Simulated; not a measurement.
## Several settings converged on La2O3 (P-3m1, 5 atoms in the cell)

```yaml
crystal:
  lattice:
    - [1.97985, -3.42920, 0.00000]
    - [1.97985, 3.42920, 0.00000]
    - [0.00000, 0.00000, 6.16065]
  atoms:
    - { symbol: La, position: [0.33333, 0.66667, 0.24700] }
    - { symbol: La, position: [0.66667, 0.33333, 0.75300] }
    - { symbol: O, position: [0.00000, 0.00000, 0.00000] }
    - { symbol: O, position: [0.33333, 0.66667, 0.64700] }
    - { symbol: O, position: [0.66667, 0.33333, 0.35300] }
```

Base method: PBE (plane waves, PAW).

Base settings: basis.ecutwfc = 420 eV; kpoints.mp_grid.grid = 7 7 4; hamiltonian.xc = pbe; hamiltonian.pseudopotentials = {kind: paw} (the program's default PAW files); scf.occupations.method = fermi_dirac; scf.occupations.width = 0.05 eV.

The count of work is k-points × plane waves × bands × iterations; it is no time. Core times come from one kind of shared machine, to one figure; runs under 30 s give none.

**Zone-centre phonons against the cutoff**

In this ladder: scf.occupations.method = fixed; scf.occupations.width = default; phonons.method = dfpt; phonons.dielectric = true; phonons.rigid_motions = translations.

The mesh stays at the base's, so the ladder's end is converged at best in this setting alone.

Frequencies are those of the unrelaxed cell, without the LO-TO term of polar crystals.

Only quantities that move along the ladder and can be compared are tabulated.

ε∞ and Born charges come from denser meshes that the program picks itself.

| basis.ecutwfc | highest zone-centre frequency (cm⁻¹) | lowest optical frequency (cm⁻¹) | largest Born charge (mean of the diagonal) (e) | core time / last (rough) |
|---|---|---|---|---|
| 210 eV | 395.3 | 78.5 | 4.056 | 0.6 |
| 295 eV | 427.2 | 96.8 | 4.073 | 0.5 |
| 420 eV | 421.5 | 97.1 | 4.079 | 0.7 |
| 505 eV | 421.7 | 97.1 | 4.080 | 1 |

Coarsest basis.ecutwfc that holds the lowest optical frequency within 1 cm⁻¹ of the last step, with all finer ones: 295 eV; the step before is off by 19 cm⁻¹.

Coarsest basis.ecutwfc that holds the highest zone-centre frequency within 2 cm⁻¹ of the last step, with all finer ones: 420 eV; the step before is off by 5.5 cm⁻¹.

Coarsest basis.ecutwfc that holds the largest Born charge (mean of the diagonal) within 0.01 e of the last step, with all finer ones: 295 eV; the step before is off by 0.023 e.

**The size of the supercell around a displaced atom**

On La2O3 (P-3m1, 5 atoms in the cell), and larger cells.

Steps: 1 x 1 x 1 supercell, one O atom moved by 0.02 angstrom along z; 2 x 2 x 1 supercell, one O atom moved by 0.02 angstrom along z; and so on, with the mesh thinned in proportion.

Only quantities that move along the ladder and can be compared are tabulated.

| atoms | largest change of a force by the displacement (eV/Å) | count of work / last |
|---|---|---|
| 5 | 0.1415 | 0.049 |
| 20 | 0.1225 | 0.41 |
| 40 | 0.1310 | 1.0 |

Smallest size that holds the largest change of a force by the displacement within 0.005 eV/Å: not settled: the last two steps still differ by 0.0086 eV/Å, over half the tolerance, so the ladder does not show it.

On the base run: the starting cell has typed, rounded lattice constants, without a prior relaxation at this level. Its lattice was rescaled by up to half a per cent.

Left out of this page: 1 run of the series outside the window shown, repeating another row's setting, or not comparable.

Keys are those of the program.
